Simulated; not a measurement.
Starting structure for the (210) surface of fcc Au in its 1x1 cell, outermost plane spacing 0.93 Å in the ideal cut.

```
CELL_PARAMETERS angstrom
      4.15721     0.00000     0.00000
     -2.07861     4.64790     0.00000
      0.00000     0.00000    26.50000
ATOMIC_POSITIONS crystal
  Au 0.30000 0.60000 0.30707
  Au 0.60000 0.20000 0.34215
  Au 0.90000 0.80000 0.37723
  Au 0.20000 0.40000 0.41230
  Au 0.50000 0.00000 0.44738
  Au 0.80000 0.60000 0.48246
  Au 0.10000 0.20000 0.51754
  Au 0.40000 0.80000 0.55262
  Au 0.70000 0.40000 0.58770
  Au 0.00000 0.00000 0.62277
  Au 0.30000 0.60000 0.65785
  Au 0.60000 0.20000 0.69293
```

Computed with PBE (plane waves to 420 eV, PAW).

Model: 12-atom slab, 10.2 Å thick at the start (thin: gaps and levels are the slab's own), 10x8x1 mesh, Fermi-Dirac 0.1 eV, dipole correction, all atoms relaxed; held to the part of the start's symmetry that mesh and held atoms allow; no spin, no spin-orbit, no U.

Question: Which atoms move most when this structure relaxes, how far, and what energy is gained?

Answer: the energy falls by 0.25 eV. Moves over a fifth of the largest (Å, atoms counted from 1):

| atom | Δx | Δy | Δz |
|---|---|---|---|
| Au1 | 0.00 | 0.01 | 0.22 |
| Au12 | 0.00 | -0.01 | -0.22 |
| Au3 | 0.00 | 0.12 | -0.08 |
| Au10 | 0.00 | -0.12 | 0.08 |
| Au2 | 0.00 | 0.06 | -0.10 |
| Au11 | 0.00 | -0.06 | 0.10 |
| Au4 | 0.00 | -0.01 | 0.06 |
| Au9 | 0.00 | 0.01 | -0.06 |

Path of the relaxation:

```tsv
step	E − E_final (eV)	largest force component (eV/Å)
1	0.250	0.773
2	0.026	0.233
3	0.002	0.046
4	0.000	0.006
```
